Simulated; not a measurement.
Data:

End structure of a Na slab with (110) faces (20 atoms a cell, 5 planes), at the in-plane lattice given:

```
CELL_PARAMETERS angstrom
      8.58000     0.00000     0.00000
      4.29000     6.06698     0.00000
      0.00000     0.00000    33.00000
ATOMIC_POSITIONS crystal
  Na 0.00000 0.00000 0.24242
  Na 0.50000 0.00000 0.24242
  Na 0.00000 0.50000 0.24242
  Na 0.50000 0.50000 0.24242
  Na 0.75000 0.50000 0.33435
  Na 0.25000 0.50000 0.33435
  Na 0.75000 0.00000 0.33435
  Na 0.25000 0.00000 0.33435
  Na 0.99924 0.00071 0.42270
  Na 0.50015 0.00056 0.42260
  Na 0.99963 0.50045 0.42260
  Na 0.49918 0.50062 0.42253
  Na 0.74970 0.50012 0.51075
  Na 0.25069 0.49939 0.51066
  Na 0.75005 0.99878 0.51068
  Na 0.24974 0.00048 0.51065
  Na 0.00115 0.99849 0.59761
  Na 0.49920 0.99977 0.59773
  Na 0.99996 0.49918 0.59737
  Na 0.50145 0.49823 0.59744
```

Model: 20-atom slab, 4x5x1 mesh, Fermi-Dirac 0.1 eV, dipole correction, 8 atoms held, the rest relaxed; no symmetry held; no spin, no spin-orbit, no U.

Task: What work function of the top face does PBE give?

Result: 2.80 eV
